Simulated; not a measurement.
The parent structure is ZrO₂ in the fluorite structure (space group Fm-3m, No. 225).

```
ZrO2
1.0
    0.00000     2.54457     2.54457
    2.54457     0.00000     2.54457
    2.54457     2.54457     0.00000
Zr O
1 2
Cartesian
  0.00000   0.00000   0.00000
  1.27229   1.27229   1.27229
  3.81686   3.81686   3.81686
```

Levels (PAW, earlier PAW set): r2SCAN (500 eV, no spin-orbit coupling); HSE06+SOC (420 eV for ZrO2, 600 eV for HfO2, noncollinear with spin-orbit coupling).

Its gap is 3.89 eV with r2SCAN and 4.98 eV with HSE06+SOC.

Modification: every Zr is replaced by Hf; the structure is relaxed again.

With r2SCAN the gap becomes 4.30 eV.

### Question
If the HSE06+SOC correction stayed the same, what would the HSE06+SOC gap be, and what does the HSE06+SOC run give?

### Answer
A rigid correction of +1.09 eV gives 5.39 eV. The HSE06+SOC run gives 5.42 eV, so the two effects roughly add.

Single points use the geometry relaxed with r2SCAN. HSE06 gaps are upper bounds (no full band path). Differences between runs with and without spin-orbit coupling are approximate. Spin-orbit coupling, missing from the scalar runs, can matter with Hf. No phonon test of stability was made. This is not the structure that HfO2 has at room temperature and ambient pressure. This is not the structure that ZrO2 has at room temperature and ambient pressure.
